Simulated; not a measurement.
Band offsets of CdO less CaO at a (001) junction, both in the rock salt type on the lattice of CdO, plain interfaces, from a 11/5 superlattice relaxed at PBE. Every level ran on that geometry; hybrids on coarser meshes.

Values marked by level come from PBE (plane waves to 420 eV, PAW); HSE06 (plane waves to 420 eV, PAW); HSE06 with spin-orbit coupling (plane waves to 420 eV, PAW). Geometries and values that name no level are of the first. Values not marked SOC have no spin–orbit coupling; PBE gaps are too small against experiment. Its k-point mesh 9×9×1, Fermi–Dirac width 0.01 eV. HSE06 ran on meshes of its own (6×6×4, 5×5×1, 5×5×4); its edges and gaps are taken over the mesh and over extra points off it, mostly where PBE has its edges.

```csv
level,valence offset (eV),conduction offset (eV),alignment
HSE06,+0.34,-4.14,type I
HSE06+SOC,+0.34,-4.14,type I
```

### Question
Why is there no PBE row?

### Answer
PBE makes bulk CdO a semimetal: its conduction band minimum lies about 0.5 eV below its valence band maximum, at another k-point. With no gap on the CdO side, the junction can't be classed as one between two semiconductors at that level. HSE06 opens the gap.
